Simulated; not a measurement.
## What pressure 0.9 GPa does to HgSe

Base system: HgSe in the zinc blende structure (space group F-43m, No. 216; a = 6.2600 Å).

One thing is altered: a hydrostatic pressure of 0.9 GPa.

Calculations: PBE (PAW, scalar-relativistic without spin-orbit coupling). k-mesh 13×13×13 (Γ-centred); smearing 0.05 eV (Fermi–Dirac).

The volume per atom drops by 0.60 Å³ (30.66 Å³ → 30.06 Å³) and the density rises by 0.15 g/cm³, from 7.57 g/cm³ to 7.72 g/cm³. The lattice parameter a shrinks by 4.1 pm (626.0 pm → 621.9 pm) and the shortest interatomic distance drops by 1.8 pm, from 271.1 pm to 269.3 pm. The enthalpy H = E + PV relative to the base's energy comes out as +0.17 eV/atom and the band gap is still zero.

Final structure:

```
HgSe
1.0
    0.00000     3.10943     3.10943
    3.10943     0.00000     3.10943
    3.10943     3.10943     0.00000
Hg Se
1 1
Direct
  0.00000   0.00000   0.00000
  0.75000   0.75000   0.75000
```

Cost of the whole job for the changed cell (relaxation, final SCF and bands): about 26 core-seconds (a rough figure).

Spin-orbit coupling, missing from the scalar runs, can matter with Hg. Load acts through the strain it causes; cell and atoms are relaxed under it. Only the zinc blende structure was followed; real HgSe turns to the cinnabar structure at about this pressure. Whether these cells are dynamically stable was not tested. All final runs are without spin polarisation. The zero gap agrees with the real material: zinc blende HgSe is a semimetal with inverted bands, whose filled and empty bands touch at Γ.
